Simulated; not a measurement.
Output of an unnamed-code run (abridged):

```
WARN the atoms were moved onto the symmetric positions of the space group found under crystal.symmetry.tolerance 1.0e-5 (fractional …
WARN output.stress: scf.convergence.dr2_threshold = 1e-7 eV (the SCF's general default) is looser than the 3e-10 eV advised for a printed stress (1e-10 eV for …
WARN output.stress: scf.exx.energy_threshold = 1e-6 eV is looser than the 3e-8 eV advised for a stress under a hybrid functional (1e-8 eV for each atom of the …
WARN dft: RAYON_NUM_THREADS=1 ignored (pool sized by the plan → 1); use --threads N
Pseudopotentials: kind: paw
Pseudopotential: Mo, paw, valence charge 14
Pseudopotential: S, paw, valence charge 6
Crystal: 3 atoms, lattice volume = 152.204 Å³
Basis set: ecut = 420 eV, 3021 PW (Γ), exchange–correlation on 48×48×240 points (8 copies of the dense FFT grid, shifted against one another)
Bands: 17, of which v1, the nominal top of the filled ones, is band 13 counted from 1 (12 counted from 0)
Symmetry: 12 space group operations
Space group: P-6m2 (ITA 187), of the structure as read, at distance tolerance 5.3e-5 Å
k-points: 7 of 36 (time reversal used)
PAW frozen core: Mo, regenerated for the run's functional, and the local potential with it
PAW frozen core: S, regenerated for the run's functional, and the local potential with it
Initial density: superposition of atomic densities (neutral atoms: chi_scale 0, normalization atom), corrected by the library's trained network
Initial wavefunctions: pseudopotential atomic-orbital guess
Eigensolver: davidson
Functional: x = pbe(κ = 0.804, μ = 0.2195149727645171), c = pbe(β = 0.06672455060314922), warm-up for x = 0.75 pbe(κ = 0.804, μ = 0.2195149727645171) + 0.25 exact, c = pbe(β = 0.06672455060314922)
   [... inner SCF lines left out ...]
SCF 1 stopped early in 5 iterations: F = -6762.810347 eV  dr2 = 2.27e-5
Functional: x = 0.75 pbe(κ = 0.804, μ = 0.2195149727645171) + 0.25 exact, c = pbe(β = 0.06672455060314922)
Exchange kernel: α = 0.2500, full range, Wigner–Seitz truncation, v(0) = 10705.7694 eV·Å³, q-mesh 6×6×1, nearest image of the exchange supercell L = 17.33 Å, …
SCF 2 stopped early in 7 iterations: F = -6765.798902 eV  dr2 = 4.13e-6
hybrid outer 1: dexx = +1.348e-2 eV, tail = 2.12e-5 eV
Exchange kernel: α = 0.2500, full range, Wigner–Seitz truncation, v(0) = 10705.7694 eV·Å³, q-mesh 6×6×1, nearest image of the exchange supercell L = 17.33 Å, …
SCF 3 converged in 5 iterations: F = -6765.798875 eV  dr2 = 3.32e-10
hybrid outer 2: dexx = +2.058e-6 eV, tail = 1.07e-8 eV, Δε = 2.45e-3 eV (about 5.88e-5 eV left of the loop's levels), ΔF = 4.01e-3 eV/Å (tail 4.74e-4)
hybrid SCF converged: 2 outer / 12 inner (+5 warm-up), last move |dexx| = 2.06e-6 eV, tail = 1.07e-8 eV
Stability not checked (fock_operator)
Free energy (F): -6765.798876 eV
Frozen-core exchange: fock
Harris-Foulkes:  -6765.798876 eV  (|F-HF|=3.64e-12)
Internal energy: -6765.798876 eV  (E = F + TS)
E sigma→0 (E₀):  -6765.798876 eV
Fermi energy:    0.355746 eV
--- Per-component energies (eV) ---
  E_band       = -485.668616
  E_kinetic    = 653.210410
  E_local      = -13055.936070  (includes V_loc(G=0)·N_el)
  E_nonlocal   = 196.841501
  E_hartree    = 6164.069446
  E_xc         = -291.644309
  E_vxc        = -312.501375  (∫ρ·V_xc dr)
  E_exx        = -75.035696  (= α·E_x^exact, valence–valence)
  E_paw        = -4414.736632  (= ΣΔE_a)
  E_vpaw       = -145.350707  (= ΣTr[D̂ρ^β])
  E_aug_tail   = 0.000041  (compensation charges beyond the density's cutoff)
  E_ewald      = 4058.039146
  E_core_change = -0.606713  (= ΣΔE_core)
  E_smearing   = -0.000000  (= −TS)
  E_closure    = -0.000000  (closes the sum)
  Σ components = -6765.798876   (vs F -6765.798876, Δ=0.00e0)
--- Forces (eV/Å), atoms counted from 1 ---
  atom   1  Mo     0.00000000     0.00000000     0.00000000
  atom   2  S     -0.00000000    -0.00000000    -0.28722883
  atom   3  S     -0.00000000    -0.00000000     0.28722883
  max |Σ_I F_I| component: 5.55e-17 eV/Å
--- Stress (GPa, compression-positive) ---
       -1.469943       0.000000       0.000000
        0.000000      -1.469943       0.000000
        0.000000       0.000000      -0.939720
  P = ⅓ Tr σ = -1.2932 GPa (-12.932 kbar)
  The stress holds the Pulay correction. Without it, at fixed plane waves, as pw.x and ABINIT print it: P = -1.3004 GPa
--- Band table (eV; the first three rows and the last of 7) ---
  k-point 0: bands = ["-66.0057", "-38.7257", "-38.4828", "-38.4828", "-16.8347", "-15.3372", "-7.5074", "-4.1709", "-4.1709", "-3.1269", "-2.7903", "-2.7903", "-1.0365", "3.1825", "3.1825", "3.4663", "3.4663"]
  k-point 1: bands = ["-65.9945", "-38.7034", "-38.5984", "-38.5092", "-16.3971", "-15.1669", "-7.0385", "-5.0077", "-4.3910", "-3.7068", "-3.4207", "-2.3595", "-1.3930", "2.6829", "3.0017", "3.0159", "3.8719"]
  k-point 2: bands = ["-65.9719", "-38.8235", "-38.6572", "-38.5615", "-15.3854", "-14.7792", "-7.0712", "-5.8047", "-5.5797", "-4.3448", "-2.9684", "-2.7407", "-2.1869", "2.5314", "2.7042", "3.9200", "4.7348"]
  k-point 6: bands = ["-65.9550", "-38.8142", "-38.7782", "-38.6227", "-14.4697", "-14.3817", "-7.2093", "-6.3511", "-5.6765", "-5.2073", "-4.3524", "-3.5881", "-1.0360", "1.7396", "3.6024", "4.0779", "5.6157"]
```

The structure:

```xyz
3
Lattice="3.1841 0.0000 0.0000 -1.5921 2.7575 0.0000 0.0000 0.0000 17.3346" Properties=species:S:1:pos:R:3 pbc="T T T"
Mo     0.0000     0.0000     0.0000
S      0.0000     1.8384     1.5513
S      0.0000     1.8384    15.7833
```

Task: Reconstruct the input of this run.

Result: Other spellings and defaults could give the same log, and not every line can be read from it. The input that was run (DFT, PBE0, plane waves, default PAW files made with PBE):

Unnamed-code input:
```yaml
crystal:
  lattice:
    - [3.18413000, 0.00000000, 0.00000000]
    - [-1.59206500, 2.75753700, 0.00000000]
    - [0.00000000, 0.00000000, 17.33460000]
  atoms:
    - { symbol: Mo, position: [0.00000000, 0.00000000, 0.00000000] }
    - { symbol: S, position: [0.33333300, 0.66666700, 0.08949000] }
    - { symbol: S, position: [0.33333300, 0.66666700, 0.91051000] }
basis:
  ecutwfc: 420.0 eV
kpoints:
  mp_grid:
    grid: [6, 6, 1]
hamiltonian:
  xc: pbe0
  pseudopotentials:
    kind: paw
scf:
  occupations:
    method: fermi_dirac
    width: 0.02 eV
output:
  forces: true
  eigenvalues: true
  stress: true
```

The starting cell comes from a database of computed structures (which also holds hypothetical and non-ambient phases and stackings), without a prior relaxation at this level. The unnamed code's pressure includes its estimate of the finite-basis (Pulay) stress.

The unnamed code is a program for electronic structure.
